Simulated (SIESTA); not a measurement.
# SIESTA run on K2S (Fm-3m, 3 atoms in the cell): self-consistent single point

Method of the run: LDA PW92, numerical atomic orbitals DZP, PseudoDojo LDA standard norm-conserving potentials (rewritten from UPF to PSML) in SIESTA 5.4.2.

Input:

```
# files in the folder: K.psml S.psml (PseudoDojo LDA standard)
SystemName  K2S
SystemLabel k2s

NumberOfAtoms                3
NumberOfSpecies              2
%block ChemicalSpeciesLabel
  1 19 K
  2 16 S
%endblock ChemicalSpeciesLabel
LatticeConstant              1.0 Bohr
%block LatticeVectors
     0.000000000    6.966428115    6.966428115
     6.966428115    0.000000000    6.966428115
     6.966428115    6.966428115    0.000000000
%endblock LatticeVectors
AtomicCoordinatesFormat      Fractional
%block AtomicCoordinatesAndAtomicSpecies
     0.250000000    0.250000000    0.250000000  1
     0.750000000    0.750000000    0.750000000  1
     0.000000000    0.000000000    0.000000000  2
%endblock AtomicCoordinatesAndAtomicSpecies

XC.functional                LDA
XC.authors                   PW92
PAO.BasisSize                DZP
PAO.EnergyShift              0.01 Ry
MeshCutoff                   400 Ry
%block kgrid.MonkhorstPack
    6   0   0  0.0
    0   6   0  0.0
    0   0   6  0.0
%endblock kgrid.MonkhorstPack
OccupationFunction           FD
ElectronicTemperature        232.09 K

MaxSCFIterations             150
SCF.Mixer.Method             Pulay
SCF.Mixer.Weight             0.25
SCF.Mixer.History            8
SCF.DM.Tolerance             1.0E-05
Diag.ParallelOverK           true
WriteForces                  true
Charge.Mulliken              end
```

Output (repeated stretches shortened):

```
reinit: Reading from file input.fdf

reinit: System Name: K2S
reinit: System Label: k2s

coor:   Atomic-coordinates input format  =     Fractional

siesta: Atomic coordinates (Bohr) and species
siesta:      3.48321   3.48321   3.48321  1        1
siesta:     10.44964  10.44964  10.44964  1        2
siesta:      0.00000   0.00000   0.00000  2        3

siesta: System type = bulk

initatomlists: Number of atoms, orbitals, and projectors:      3    31    54

siesta: ******************** Simulation parameters ****************************
redata: Spin configuration                          = none
redata: Time-Reversal Symmetry                      = T
redata: Number of Atomic Species                    =        2
redata: Mesh Cutoff                                 =   400.0000 Ry
redata: Net charge of the system                    =     0.0000 |e|
redata: Min. number of SCF Iter                     =        0
redata: Max. number of SCF Iter                     =      150
redata: SCF convergence failure will abort job
redata: SCF mix quantity                            = Hamiltonian
redata: Mix DM or H after convergence               =   F
redata: Recompute H after scf cycle                 =   F
redata: Mix DM in first SCF step                    =   T
redata: No kicks to SCF
redata: DM Mixing Weight for Kicks                  =     0.5000
redata: Require Harris convergence for SCF          =   F
redata: Harris energy tolerance for SCF             =     0.000100 eV
redata: Require DM convergence for SCF              =   T
redata: DM tolerance for SCF                        =     0.000010
redata: Require EDM convergence for SCF             =   F
redata: EDM tolerance for SCF                       =     0.001000 eV
redata: Require H convergence for SCF               =   T
redata: Hamiltonian tolerance for SCF               =     0.001000 eV
redata: Require (free) Energy convergence for SCF   =   F
redata: (free) Energy tolerance for SCF             =     0.000100 eV
redata: Using DFT-D3 dispersion                     =   F
redata: Using Saved Data (generic)                  =   F
redata: Method of Calculation                       = Diagonalization
redata: Electronic Temperature                      =   232.0900 K
redata: Number of TDED substeps                     =        3
redata: Dynamics option                             = Single-point calculation
redata: Save all siesta data in one NC              =   F
redata: ***********************************************************************

%block SCF.Mixers
  Pulay
%endblock SCF.Mixers

%block SCF.Mixer.Pulay
  # Mixing method
  method pulay
  variant stable

  # Mixing options
  weight 0.2500
  weight.linear 0.2500
  history 8
%endblock SCF.Mixer.Pulay

DM_history_depth set to one: no extrapolation allowed by default for geometry relaxation
Size of DM history Fstack: 1
Total number of electrons:    24.000000
Total ionic charge:    24.000000

* ProcessorY, Blocksize:    1  32

* Orbital distribution balance (max,min):    31    31

k-point displ. along   1 input, could be:     0.00    0.50
k-point displ. along   2 input, could be:     0.00    0.50
k-point displ. along   3 input, could be:     0.00    0.50
 Kpoints in:          144 . Kpoints trimmed:          132

siesta: k-grid: Number of k-points = 132
siesta: k-points from Monkhorst-Pack grid
siesta: k-cutoff (effective) =    15.640 Ang
siesta: k-point supercell and displacements
siesta: k-grid:     6     0     0      0.000
siesta: k-grid:     0     6     0      0.000
siesta: k-grid:     0     0     6      0.000

diag: Algorithm                                     = D&C
diag: Parallel over k                               =   F
diag: Use parallel 2D distribution                  =   F
diag: Parallel block-size                           = 32
diag: Parallel distribution                         =     1 x     1
diag: Used triangular part                          = Lower
diag: Absolute tolerance                            =  0.100E-15
diag: Orthogonalization factor                      =  0.100E-05
diag: Memory factor                                 =  1.0000

superc: Internal auxiliary supercell:     7 x     7 x     7  =     343
superc: Number of atoms, orbitals, and projectors:   1029  10633  18522

                        Single-point calculation

superc: Internal auxiliary supercell:     7 x     7 x     7  =     343
superc: Number of atoms, orbitals, and projectors:   1029  10633  18522

outcell: Unit cell vectors (Ang):
        0.000000    3.686475    3.686475
        3.686475    0.000000    3.686475
        3.686475    3.686475    0.000000

outcell: Cell vector modules (Ang)   :    5.213463    5.213463    5.213463
outcell: Cell angles (23,13,12) (deg):     60.0000     60.0000     60.0000
outcell: Cell volume (Ang**3)        :    100.1991
new_DM -- step:     1
Initializing Density Matrix...

Attempting to read DM from file... Failed...
DM filled with atomic data:

InitMesh: MESH = 54 x 54 x 54 = 157464
InitMesh: Mesh cutoff (required, used) =   400.000   444.763 Ry

stepf: Fermi-Dirac step function

        iscf     Eharris(eV)        E_KS(eV)     FreeEng(eV)     dDmax    Ef(eV) dHmax(eV)
   scf:    1    -1925.951179    -1929.027443    -1929.027443  0.611215 -5.291880  5.615787
   scf:    2    -1931.009101    -1930.168878    -1930.168878  0.091786 -5.036354  2.010075
   scf:    3    -1930.466905    -1930.389852    -1930.389852  0.059597 -4.715854  0.517842
   scf:    4    -1930.385121    -1930.395233    -1930.395233  0.055722 -5.130090  0.480381
   scf:    5    -1930.401710    -1930.398604    -1930.398604  0.002796 -5.130694  0.374877
   scf:    6    -1930.406470    -1930.403778    -1930.403778  0.009346 -5.133081  0.052756
   scf:    7    -1930.403937    -1930.403881    -1930.403881  0.001322 -5.129156  0.008015
   scf:    8    -1930.403884    -1930.403883    -1930.403883  0.000262 -5.129772  0.000067
mix: Pulay -- inversion failed, > SVD [rank/size] 4 / 7
   scf:    9    -1930.403883    -1930.403883    -1930.403883  0.000005 -5.129829  0.000042

SCF Convergence by DM+H criterion
max |DM_out - DM_in|         :     0.0000048747
max |H_out - H_in|      (eV) :     0.0000422807
SCF cycle converged after 9 iterations

Using DM_out to compute the final energy and forces

siesta: E_KS(eV) =            -1930.4039

siesta: E_KS - E_eggbox =     -1930.4039

siesta: Atomic forces (eV/Ang):
     1   -0.000000   -0.000000   -0.000000
     2   -0.000000    0.000000    0.000000
     3    0.000000    0.000000   -0.000000
   Tot   -0.000000    0.000000   -0.000000
   Max    0.000000
   Res    0.000000    sqrt( Sum f_i^2 / 3N )
   Max    0.000000    constrained

Stress tensor Voigt[x,y,z,yz,xz,xy] (kbar):       17.06       17.06       17.06       -0.00       -0.00       -0.00
(Free)E + p*V (eV/cell)    -1931.4710
Target enthalpy (eV/cell)    -1930.4039

siesta: Program's energy decomposition (eV):
siesta: Ebs     =      -434.994356
siesta: Eions   =      3695.309335
siesta: Ena     =      1225.580161
siesta: Ekin    =       663.986939
siesta: Enl     =       274.994598
siesta: Eso     =         0.000000
siesta: Edftu   =         0.000000
siesta: DEna    =        24.581695
siesta: DUscf   =         1.016284
siesta: DUext   =         0.000000
siesta: Ex      =      -378.703162
siesta: Ec      =       -46.551064
siesta: Exc     =      -425.254226
siesta: Eharris =     -1930.403883
siesta: Etot    =     -1930.403883
siesta: FreeEng =     -1930.403883

siesta: Stress tensor (static) (eV/Ang**3):
siesta:     0.010650   -0.000000   -0.000000
siesta:    -0.000000    0.010650   -0.000000
siesta:    -0.000000   -0.000000    0.010650

siesta: Cell volume =        100.199112 Ang**3

siesta: Pressure (static):
siesta:                Solid            Molecule  Units
siesta:          -0.00011599         -0.00011599  Ry/Bohr**3
siesta:          -0.01064961         -0.01064961  eV/Ang**3
siesta:         -17.06255669        -17.06255669  kBar

mulliken: Atomic and Orbital Populations:

Species: K
Atom  Qatom  Qorb
               3s      4s      4s      3py     3pz     3px     4py     4pz
               4px
   1  8.707   1.922   0.419   0.026   1.973   1.973   1.973   0.140   0.140
              0.140
   2  8.707   1.922   0.419   0.026   1.973   1.973   1.973   0.140   0.140
              0.140

Species: S
Atom  Qatom  Qorb
               3s      3s      3py     3pz     3px     3py     3pz     3px
               3Pdxy   3Pdyz   3Pdz2   3Pdxz   3Pdx2-y2
   3  6.586   1.727   0.041   1.772   1.772   1.772  -0.171  -0.171  -0.171
              0.005   0.005   0.000   0.005   0.000

mulliken: Qtot =       24.000

Mulliken Atomic Populations:
Atom #   charge [q] valence [e]  Species
     1     0.292850    8.707150  K
     2     0.292850    8.707150  K
     3    -0.585701    6.585701  S
 Total    -0.000000
```

The run converged in 9 iterations.

The starting cell has typed, rounded lattice constants, without a prior relaxation at this level. Its lattice was rescaled by up to half a per cent. Values carry the incompleteness of an atom-centred basis.
